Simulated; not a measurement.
Consider the reaction energy. Reaction: 6 B (R-3m) + LaB6 (Pm-3m) → LaB12 (Fm-3m). Negative: the products are lower in energy.

LaB12 (Fm-3m), 13 atoms in the cell; this is a cell from a database of computed structures that this text hasn't matched to a measured one, k-point mesh 8×8×8 on the run's own vectors.
```
CELL_PARAMETERS angstrom
      0.00000     3.81202     3.81202
      3.81202     0.00000     3.81202
      3.81202     3.81202     0.00000
ATOMIC_POSITIONS crystal
  La 0.00000 0.00000 0.00000
  B  0.50000 0.50000 0.16406
  B  0.50000 0.50000 0.83594
  B  0.50000 0.16406 0.50000
  B  0.50000 0.83594 0.50000
  B  0.83594 0.16406 0.50000
  B  0.16406 0.83594 0.50000
  B  0.83594 0.50000 0.16406
  B  0.16406 0.50000 0.83594
  B  0.16406 0.50000 0.50000
  B  0.83594 0.50000 0.50000
  B  0.50000 0.83594 0.16406
  B  0.50000 0.16406 0.83594
```

B (R-3m), 12 atoms in the cell, k-point mesh 8×8×8 on the run's own vectors. Conventional cell: a = 4.8984 Å, b = 4.8984 Å, c = 12.5457 Å, α = 90.00°, β = 90.00°, γ = 120.00°.

LaB6 (Pm-3m), 7 atoms in the cell, k-point mesh 8×8×8 on the run's own vectors.
```yaml
crystal:
  lattice:
    - [4.15449, 0.00000, 0.00000]
    - [0.00000, 4.15449, 0.00000]
    - [0.00000, 0.00000, 4.15449]
  atoms:
    - { symbol: La, position: [0.00000, 0.00000, 0.00000] }
    - { symbol: B, position: [0.80017, 0.50000, 0.50000] }
    - { symbol: B, position: [0.19983, 0.50000, 0.50000] }
    - { symbol: B, position: [0.50000, 0.80017, 0.50000] }
    - { symbol: B, position: [0.50000, 0.19983, 0.50000] }
    - { symbol: B, position: [0.50000, 0.50000, 0.80017] }
    - { symbol: B, position: [0.50000, 0.50000, 0.19983] }
```

All numbers come from an electronic-structure code, plane waves with PAW, its PAW set soft_1, cutoff 420 eV. The structures are at rest with PBE. Neutral cells; Fermi-Dirac smearing of at most 0.05 eV in the solids, energies taken to zero width. A dispersion term (D3(BJ), or D4 for r2SCAN) was computed beside these levels and is taken off wherever the name lacks it. Nuclei at rest; no vibrational terms. No structure search was made; lower ones may exist. The runs are scalar-relativistic, without spin-orbit coupling.

**Question.** Estimate the value that PBE returns for this input.

**Answer.** 1.60 eV, for 6 B (R-3m) + LaB6 (Pm-3m) → LaB12 (Fm-3m).
